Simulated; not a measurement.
Input:

```yaml
crystal:
  lattice:
    - [4.12614, 0.00000, 0.00000]
    - [0.00000, 4.12985, 5.84021]
    - [0.00000, -4.12985, 5.84021]
  atoms:
    - { symbol: As, position: [0.50000, 0.63633, 0.63633] }
    - { symbol: As, position: [0.00000, 0.63037, 0.10879] }
    - { symbol: As, position: [0.00000, 0.10879, 0.63037] }
    - { symbol: As, position: [0.50000, 0.12500, 0.12500] }
    - { symbol: Al, position: [0.00000, 0.00003, 0.00003] }
    - { symbol: Al, position: [0.50000, 0.00072, 0.49953] }
    - { symbol: Al, position: [0.50000, 0.49953, 0.00072] }
    - { symbol: In, position: [0.00000, 0.49924, 0.49924] }
```

No spin polarisation.

Computed with Kohn–Sham DFT with the PBE functional, run with PAW and 420 eV plane waves, without spin-orbit coupling. Settings: 8×5×5 k-points, 0.05 eV Fermi–Dirac smearing.

**Question.** Estimate the band gap.

**Answer.** 0.97 eV.

**Question.** Estimate the electron mass.

**Answer.** 0.068 mₑ along x, 0.075 mₑ along y, 0.089 mₑ along z (Cartesian axes, at Γ).

**Question.** Estimate the valence-band top at Γ (three highest levels, from the VBM).

**Answer.** 0.00, -0.14, -0.18 eV.

These are small ordered cells, not random alloys; other orderings at the same x differ. Masses are band curvatures over ±0.01 Å⁻¹ around the edge. Whether these cells are dynamically stable was not tested. The cell was made from AlAs by this change: x(In) = 0.25, 8 atoms, Amm2.
